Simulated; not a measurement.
Input and output of a dielectric-response calculation for WO3 (Pm-3m, 4 atoms in the cell).

Computed with LDA (PW92), default PAW files made with PBE (plane waves).

```
WO3
1.0
    3.79478     0.00000     0.00000
    0.00000     3.79478     0.00000
    0.00000     0.00000     3.79478
W O
1 3
Cartesian
  0.00000   0.00000   0.00000
  0.00000   0.00000   1.89739
  1.89739   0.00000   0.00000
  0.00000   1.89739   0.00000
```

Reference input (self-consistent single point, DFT, LDA (PW92), plane waves, default PAW files made with PBE): basis.ecutwfc = 420 eV; kpoints.mp_grid.grid = 7 7 7; hamiltonian.xc = lda; hamiltonian.pseudopotentials = {kind: paw} (the program's default PAW files); scf.occupations.method = fixed. This run's input differs from it in these lines:

Input:
```diff
@@ -14,3 +14,3 @@
 kpoints:
-  mp_grid: { grid: [7, 7, 7] }
+  mp_grid: { grid: [5, 5, 5] }
 hamiltonian:
@@ -20,6 +20,4 @@
   occupations: { method: fixed }
-output:
-  forces: true
-  eigenvalues: true
-  stress: true
+dielectric:
+  field_mesh: kpoints
```

Log, with long lists cut:

```
SCF iter   1: F=—  HF=-11796.667278 eV  |F-HF|=—  |Δ(HF+E_count)|=         —  Δρ=1.85e-2  dr2=1.79e-1  ethr=1.77e-3  ⟨swp⟩=4.7  Hψ=1571  notcnv=0  defer=29
all-band conjugate gradients solve this SCF's bands
preconditioner: auto → Resta (q_TF=auto, 2.495 Å⁻¹)
SCF iter   2: F=—  HF=-11796.633489 eV  |F-HF|=—  |Δ(HF+E_count)|=   3.38e-2  Δρ=7.08e-3  dr2=2.09e-2  ethr=5.61e-4  ⟨swp⟩=2.2  Hψ=693  notcnv=0  defer=27
   [... lines left out ...]
SCF iter   6: F=—  HF=-11796.628903 eV  |F-HF|=—  |Δ(HF+E_count)|=   9.50e-6  Δρ=3.71e-5  dr2=1.05e-6  ethr=2.83e-8  ⟨swp⟩=2.3  Hψ=530  notcnv=0
SCF iter   7: F=—  HF=-11796.628903 eV  |F-HF|=—  |Δ(HF+E_count)|=   4.03e-7  Δρ=5.43e-6  dr2=1.66e-8  ethr=3.29e-9  ⟨swp⟩=2.2  Hψ=502  notcnv=0
SCF iter   8: F=—  HF=-11796.628903 eV  |F-HF|=—  |Δ(HF+E_count)|=   6.39e-8  Δρ=1.16e-6  dr2=9.36e-10  ethr=5.18e-11  ⟨swp⟩=2.0  Hψ=507  notcnv=0
SCF iter   9: F=-11796.628903 eV  HF=-11796.628903 eV  |F-HF|=1.09e-11  |Δ(HF+E_count)|=   1.01e-9  Δρ=1.24e-7  dr2=6.13e-12  ethr=1.00e-12  ⟨swp⟩=4.1  Hψ=1089  notcnv=0
SCF 1 converged in 9 iterations: F = -11796.628903 eV  dr2 = 6.13e-12
DFPT response loops at Γ: preconditioner auto → none (the input reference at scf.mixing.eps_inf says where Resta's filter doesn't serve); β = 0.50 …
   [... lines left out ...]
WARN: field response: the 5×5×5 k-mesh looks too coarse for the field response at k = (0.0000, 0.0000, 0.0000), direct gap 1.572 eV …
Free energy (F): -11796.628903 eV
Fermi energy:    5.711228 eV
   [... lines left out ...]
        -0.00000   -1.90846    0.00000
         0.00000    0.00000   -1.90846
    site 3:
        -1.90846    0.00000    0.00000
         0.00000  -10.03429    0.00000
         0.00000    0.00000   -1.90846
  Z* charge neutrality: 2.827e-5 e pre-enforcement
  k-mesh period / interband length: 19.0 Å / 2.12 Å = 8.96 at k = (0.0000, 0.0000, 0.0000), direct gap 1.572 eV — UNDER 14: by this measure the k-mesh is too coarse for the response
```

The run converged in 9 iterations. 

Summary of the result:
| Quantity | Result |
|---|---|
| Free energy E − TS (on the zero of these files) | -11796.6289 eV |
| Top of the valence band (on the code's own zero) | 5.71 eV |
| Gap on the k-point mesh | 0.65 eV |
| ε∞ at this k-point mesh, which the run flags as too coarse for the response, so not a converged value (xx, yy, zz) | 8.77, 8.77, 8.77 |
| Born charges at this mesh, likewise not converged (mean of the diagonal, e) | W 13.85, O -4.62, O -4.62, O -4.62 |

The starting cell comes from a database of computed structures (which also holds hypothetical and non-ambient phases and stackings), without a prior relaxation at this level. Its lattice was rescaled by up to half a per cent. Spin-orbit coupling is off. The cell is the ideal cubic perovskite-like form, held by symmetry; real WO3 is distorted, with off-centre W and tilted octahedra, so these values don't describe the ordinary material.
